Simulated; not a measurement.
Starting structure for a constructed model of the (111) surface of germanium, (√3x√3)R30° Sn adatom at H3 (bottom of the slab: 3 H on 3 bottom sites).

```
CELL_PARAMETERS angstrom
      6.10940     3.52727     0.00000
     -6.10940     3.52727     0.00000
      0.00000     0.00000    30.00000
ATOMIC_POSITIONS crystal
  Ge 0.00000 0.00000 0.32426
  Ge 0.33333 0.66667 0.32426
  Ge 0.66667 0.33333 0.32426
  Ge 0.00000 0.66667 0.35197
  Ge 0.33333 0.33333 0.35197
  Ge 0.66667 0.00000 0.35197
  Ge 0.00000 0.66667 0.43511
  Ge 0.33333 0.33333 0.43511
  Ge 0.66667 0.00000 0.43511
  Ge 0.00000 0.33333 0.46283
  Ge 0.33333 0.00000 0.46283
  Ge 0.66667 0.66667 0.46283
  Ge 0.00000 0.33333 0.54596
  Ge 0.33333 0.00000 0.54596
  Ge 0.66667 0.66667 0.54596
  Ge 0.00000 0.00000 0.57368
  Ge 0.33333 0.66667 0.57368
  Ge 0.66667 0.33333 0.57368
  Ge 0.00000 0.00000 0.65681
  Ge 0.33333 0.66667 0.65681
  Ge 0.66667 0.33333 0.65681
  Ge 0.00000 0.66667 0.68453
  Ge 0.33333 0.33333 0.68453
  Ge 0.66667 0.00000 0.68453
  H  0.00000 0.00000 0.27193
  H  0.33333 0.66667 0.27193
  H  0.66667 0.33333 0.27193
  Sn 0.00000 0.33333 0.72807
```

All values below come from PBE (plane waves to 420 eV, PAW).

Slab: 28 atoms, 13.7 Å thick at the start with caps and adatoms (thin: gaps and levels are the slab's own); k 5x5x1, smearing 0.025 eV, dipole-corrected; 6 atoms held, the rest relaxed; held to the start's symmetry, so lower structures may exist; spin-polarised, no spin-orbit, no U. Held atoms (counted from 1): 1, 2, 3, 4, 5, 6.

**Question.** Which atoms move most when this structure relaxes, how far, and what energy is gained?

**Answer.** the energy falls by 0.38 eV. In PBE it lies 0.11 eV a 1x1 cell over the lowest computed structure of the same composition ((√3x√3)R30° Sn adatom at T4). Moves over a fifth of the largest (Å, atoms counted from 1):

```tsv
atom	Δx	Δy	Δz
Sn28	0.00	0.00	0.58
Ge22	0.06	-0.03	0.11
Ge23	-0.06	-0.03	0.11
Ge24	0.00	0.07	0.11
```

Path of the relaxation:

```
step  E − E_final (eV)  largest force component (eV/Å)
----  ----------------  ------------------------------
1                0.383                           1.215
2                0.121                           0.452
3                0.045                           0.226
4                0.016                           0.076
5                0.007                           0.145
6                0.004                           0.101
7                0.000                           0.010
8                0.000                           0.010
```
